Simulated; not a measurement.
Step 2 of the relaxation of Ir vacancy + Pt on the Ir site in fcc Ir, charge 0: positions (Å) and forces (eV/Å). These are PBE, PAW (plane waves to 420 eV) values and carry that method's errors. 6×6×6 shifted k-points, no spin polarisation. The relaxation began from host sites. No random moves were made, so the site's symmetry is held.

```
31
Lattice="7.7420 0.0000 0.0000 0.0000 7.7420 0.0000 0.0000 0.0000 7.7420" Properties=species:S:1:pos:R:3:forces:R:3 pbc="T T T"
Pt     0.0000     1.8657     1.8657    0.0000    0.2029    0.2029
Ir     1.9652    -0.0348     1.9281   -0.2115    0.3874    0.1871
Ir     1.9652     1.9281    -0.0348   -0.2115    0.1871    0.3874
Ir     0.0000    -0.0374     3.9025    0.0000    0.4278   -0.2851
Ir     0.0000     1.9218     5.8240    0.0000    0.1337   -0.1711
Ir     1.9188    -0.0060     5.8275    0.0238    0.1509   -0.1253
Ir     1.9490     1.9299     3.8973   -0.2336    0.0918   -0.3494
Ir     0.0000     3.9025    -0.0374    0.0000   -0.2851    0.4278
Ir     0.0000     5.8240     1.9218    0.0000   -0.1711    0.1337
Ir     1.9490     3.8973     1.9299   -0.2336   -0.3494    0.0918
Ir     1.9188     5.8275    -0.0060    0.0238   -0.1253    0.1509
Ir     0.0000     3.9066     3.9066    0.0000   -0.3452   -0.3452
Ir     0.0000     5.8236     5.8236    0.0000   -0.0390   -0.0390
Ir     1.9382     3.8809     5.8094    0.0068   -0.1564   -0.0792
Ir     1.9382     5.8094     3.8809    0.0068   -0.0792   -0.1564
Ir     3.8710    -0.0078    -0.0078    0.0000    0.0955    0.0955
Ir     3.8710     1.9352     1.9352    0.0000    0.0897    0.0897
Ir     5.7768    -0.0348     1.9281    0.2115    0.3874    0.1871
Ir     5.7768     1.9281    -0.0348    0.2115    0.1871    0.3874
Ir     3.8710    -0.0058     3.8845    0.0000    0.1044   -0.1550
Ir     3.8710     1.9306     5.8073    0.0000    0.0744   -0.1249
Ir     5.8232    -0.0060     5.8275   -0.0238    0.1509   -0.1253
Ir     5.7929     1.9299     3.8973    0.2336    0.0918   -0.3494
Ir     3.8710     3.8845    -0.0058    0.0000   -0.1550    0.1044
Ir     3.8710     5.8073     1.9306    0.0000   -0.1249    0.0744
Ir     5.7929     3.8973     1.9299    0.2336   -0.3494    0.0918
Ir     5.8232     5.8275    -0.0060   -0.0238   -0.1253    0.1509
Ir     3.8710     3.8764     3.8764    0.0000   -0.1396   -0.1396
Ir     3.8710     5.8122     5.8122    0.0000   -0.0826   -0.0826
Ir     5.8038     3.8809     5.8094   -0.0068   -0.1564   -0.0792
Ir     5.8038     5.8094     3.8809   -0.0068   -0.0792   -0.1564
```

The cell's energy here lies 0.080 eV above the relaxed end, reached after 5 steps.
